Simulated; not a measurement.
A structure of SnSe2 on SnSe2 (SnSe2 octahedral (1T); facing atoms over hollows or bridges) off equilibrium:

```yaml
crystal:
  lattice:
    - [3.82388, 0.00000, 0.00000]
    - [-1.91194, 3.31158, 0.00000]
    - [0.00000, 0.00000, 27.66000]
  atoms:
    - { symbol: Se, position: [0.66667, 0.33333, 0.32538] }
    - { symbol: Sn, position: [0.00000, 0.00000, 0.38286] }
    - { symbol: Se, position: [0.33333, 0.66667, 0.44035] }
    - { symbol: Se, position: [0.83333, 0.66667, 0.55965] }
    - { symbol: Sn, position: [0.50000, 0.00000, 0.61714] }
    - { symbol: Se, position: [0.16667, 0.33333, 0.67462] }
```

All values below come from PBE+D3(BJ) (plane waves to 420 eV, PAW). Spin–orbit coupling is left out. Its k-point mesh 9×9×1, Fermi–Dirac width 0.01 eV. A dipole correction is on.

**Question.** What forces act on the atoms (eV/Å, in the order given)?

**Answer.** 
| atom | Fx | Fy | Fz |
|---|---|---|---|
| Se1 | 0.000 | -0.011 | -0.097 |
| Sn2 | 0.000 | -0.008 | 0.012 |
| Se3 | 0.000 | 0.019 | 0.163 |
| Se4 | 0.000 | 0.019 | -0.162 |
| Sn5 | 0.000 | -0.008 | -0.013 |
| Se6 | 0.000 | -0.011 | 0.098 |
